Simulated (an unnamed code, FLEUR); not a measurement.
An unnamed-code input for a self-consistent single point of BaP4Pd2 (I4/mmm, 7 atoms in the cell) (DFT, LDA (PW92), plane waves, PAW files made with PBE):

Unnamed-code input:
```yaml
crystal:
  lattice:
    - [-3.353472, 3.353472, 2.927157]
    - [3.353472, -3.353472, 2.927157]
    - [3.353472, 3.353472, -2.927157]
  atoms:
    - { symbol: Ba, position: [0.000000, 0.000000, 0.000000] }
    - { symbol: P, position: [0.273810, 0.500000, 0.773810] }
    - { symbol: P, position: [0.726190, 0.500000, 0.226190] }
    - { symbol: P, position: [0.500000, 0.726190, 0.226190] }
    - { symbol: P, position: [0.500000, 0.273810, 0.773810] }
    - { symbol: Pd, position: [0.750000, 0.250000, 0.500000] }
    - { symbol: Pd, position: [0.250000, 0.750000, 0.500000] }
kpoints:
  mp_grid: { grid: [6, 6, 6] }
hamiltonian:
  xc: lda
  pseudopotentials: { paw: { folder: ./paw }, kind: paw }
scf:
  occupations: { method: fermi_dirac, width: 0.136 eV }
output:
  forces: true
  eigenvalues: true
  stress: true
```

Problem. Translate this input to FLEUR.

Solution. One input that does it for the energy and forces (others would too). It does not compute the stress that the unnamed-code input asks for:

Input of the input generator:

```
Ba(P2Pd)2
&input film=f /
-0.6017212901 0.6017212901 0.5252265969
0.6017212901 -0.6017212901 0.5252265969
0.6017212901 0.6017212901 -0.5252265969
10.5316925808
1.0 1.0 1.0

7
56 -0.0000000000 -0.0000000000 0.0000000000
15 0.2738100000 0.5000000000 0.7738100000
15 0.7261900000 0.5000000000 0.2261900000
15 0.5000000000 0.7261900000 0.2261900000
15 0.5000000000 0.2738100000 0.7738100000
46 0.7500000000 0.2500000000 0.5000000000
46 0.2500000000 0.7500000000 0.5000000000

&comp jspins=1 /
&exco xctyp='pz' /
&kpt div1=6 div2=6 div3=6 gamma=t /
&end /
```

```xml
<?xml version="1.0" encoding="UTF-8" standalone="no"?>
<fleurInput fleurInputVersion="0.39">
   <comment>
      Ba(P2Pd)2                                                                                           
   </comment>
   <calculationSetup>
      <cutoffs Kmax="4.5" Gmax="18.0" GmaxXC="18.0" numbands="0"/>
      <scfLoop itmax="100" minDistance="0.00001" maxIterBroyd="25" imix="Anderson" alpha="0.05" precondParam="0.0" spinf="2.0"/>
      <coreElectrons ctail="T" frcor="F" kcrel="0" coretail_lmax="0"/>
      <xcFunctional name="pz" relativisticCorrections="F"/>
      <magnetism jspins="1"/>
      <soc l_soc="F" theta="0.0" phi="0.0" spav="F"/>
      <expertModes spex="0" secvar="F"/>
      <geometryOptimization l_f="T" forcealpha="1.0" forcemix="BFGS" epsdisp="0.00001" epsforce="0.00001"/>
      <ldaU l_linMix="F" mixParam="0.05" spinf="1.0"/>
   </calculationSetup>
   <cell>
      <bzIntegration valenceElectrons="62.0" mode="hist" fermiSmearingEnergy="0.00499791">
         <kPointListSelection listName="default-1"/>
         <!-- k-points included here -->
         <xi:include xmlns:xi="http://www.w3.org/2001/XInclude" href="kpts.xml"> </xi:include>
      </bzIntegration>
      <!-- symmetry operations included here -->
      <xi:include xmlns:xi="http://www.w3.org/2001/XInclude" href="sym.xml"> </xi:include>
      <bulkLattice scale="1.0">
         <bravaisMatrix>
            <row-1>   -6.3371436466555737     6.3371436466555737     5.5315250538105616</row-1>
            <row-2>    6.3371436466555737    -6.3371436466555737     5.5315250538105616</row-2>
            <row-3>    6.3371436466555737     6.3371436466555737    -5.5315250538105616</row-3>
         </bravaisMatrix>
      </bulkLattice>
   </cell>
   <atomSpecies>
      <species name="Barium (Ba)" element="Ba" atomicNumber="56">
         <mtSphere radius="2.63" gridPoints="925" logIncrement="0.014"/>
         <atomicCutoffs lmax="10" lnonsphr="8"/>
         <electronConfig flipSpins="F">
            <coreConfig>(1s1/2) (2s1/2) (2p1/2) (2p3/2) (3s1/2) (3p1/2) (3p3/2) (4s1/2) (3d3/2) (3d5/2) (4p1/2) (4p3/2) (4d3/2) (4d5/2)</coreConfig>
            <valenceConfig>(5s1/2) (5p1/2) (5p3/2) (6s1/2)</valenceConfig>
         </electronConfig>
         <energyParameters s="6" p="6" d="5" f="4"/>
         <lo type="SCLO" l="0" n="5" eDeriv="0"/>
         <lo type="SCLO" l="1" n="5" eDeriv="0"/>
      </species>
      <species name="Phosphorous (P)" element="P" atomicNumber="15">
         <mtSphere radius="1.89" gridPoints="669" logIncrement="0.017"/>
         <atomicCutoffs lmax="8" lnonsphr="6"/>
         <electronConfig flipSpins="F">
            <coreConfig>(1s1/2) (2s1/2) (2p1/2) (2p3/2)</coreConfig>
            <valenceConfig>(3s1/2) (3p1/2) (3p3/2)</valenceConfig>
            <stateOccupation state="(3p1/2)" spinUp="0.5" spinDown="0.5"/>
            <stateOccupation state="(3p3/2)" spinUp="1.0" spinDown="1.0"/>
         </electronConfig>
         <energyParameters s="3" p="3" d="3" f="4"/>
      </species>
      <species name="Palladium (Pd)" element="Pd" atomicNumber="46">
         <mtSphere radius="2.25" gridPoints="793" logIncrement="0.016"/>
         <atomicCutoffs lmax="10" lnonsphr="8"/>
         <electronConfig flipSpins="F">
            <coreConfig>(1s1/2) (2s1/2) (2p1/2) (2p3/2) (3s1/2) (3p1/2) (3p3/2) (4s1/2) (3d3/2) (3d5/2)</coreConfig>
            <valenceConfig>(4p1/2) (4p3/2) (5s1/2) (4d3/2) (4d5/2)</valenceConfig>
            <stateOccupation state="(5s1/2)" spinUp="0.5" spinDown="0.5"/>
            <stateOccupation state="(4d3/2)" spinUp="1.8" spinDown="1.8"/>
            <stateOccupation state="(4d5/2)" spinUp="2.7" spinDown="2.7"/>
         </electronConfig>
         <energyParameters s="5" p="5" d="4" f="4"/>
         <lo type="SCLO" l="1" n="4" eDeriv="0"/>
      </species>
   </atomSpecies>
   <atomGroups>
      <atomGroup species="Barium (Ba)">
         <relPos label="                   1">.0000000000 .0000000000 .0000000000</relPos>
         <force calculate="T" relaxXYZ="TTT"/>
      </atomGroup>
      <atomGroup species="Phosphorous (P)">
         <relPos label="                   2">.2738100000 1.000/2.000 -.2261900000</relPos>
         <relPos label="                   3">-.2738100000 1.000/2.000 .2261900000</relPos>
         <relPos label="                   4">1.000/2.000 -.2738100000 .2261900000</relPos>
         <relPos label="                   5">1.000/2.000 .2738100000 -.2261900000</relPos>
         <force calculate="T" relaxXYZ="TTT"/>
      </atomGroup>
      <atomGroup species="Palladium (Pd)">
         <relPos label="                   6">-1.000/4.000 1.000/4.000 1.000/2.000</relPos>
         <relPos label="                   7">1.000/4.000 -1.000/4.000 1.000/2.000</relPos>
         <force calculate="T" relaxXYZ="TTT"/>
      </atomGroup>
   </atomGroups>
   <output dos="F" band="F" slice="F">
      <checks vchk="F" cdinf="F"/>
      <bandDOS minEnergy="-.5*Htr" maxEnergy="0.5*Htr" sigma="0.015" storeEVData="T"/>
      <vacuumDOS vacdos="F" integ="F" star="F" nstars="0" locx1="0.0" locy1="0.0" locx2="0.0" locy2="0.0" nstm="0" tworkf="0.0"/>
      <unfoldingBand unfoldBand="F" supercellX="1" supercellY="1" supercellZ="1"/>
      <plotting iplot="0" polar="F">
         <plot TwoD="T" vec1="  1.0  0.0  0.0" vec2="  0.0  1.0  0.0" vec3="  0.0  0.0  1.0" zero="  0.0  0.0  0.0" file="plot"/>
      </plotting>
      <chargeDensitySlicing numkpt="0" minEigenval="0.0" maxEigenval="0.0" nnne="0" pallst="F"/>
      <specialOutput eonly="F"/>
      <magneticCircularDichroism mcd="F" energyLo="-10.0" energyUp="0.0"/>
   </output>
  <!-- We include the file relax.xml here to enable relaxations (see documentation) -->
  <xi:include xmlns:xi="http://www.w3.org/2001/XInclude" href="relax.xml"> <xi:fallback/> </xi:include>
</fleurInput>
```

Basis, cutoffs, solver keys and any potentials are the target program's own. This input uses DFT, LDA (Perdew-Zunger), all-electron FLAPW (FLEUR), scalar-relativistic valence. LDA parametrisations can differ slightly between programs.

The starting cell comes from a database of computed structures (which also holds hypothetical and non-ambient phases and stackings), without a prior relaxation at this level. For this run, on top of that: lattice scaled by 0.98.
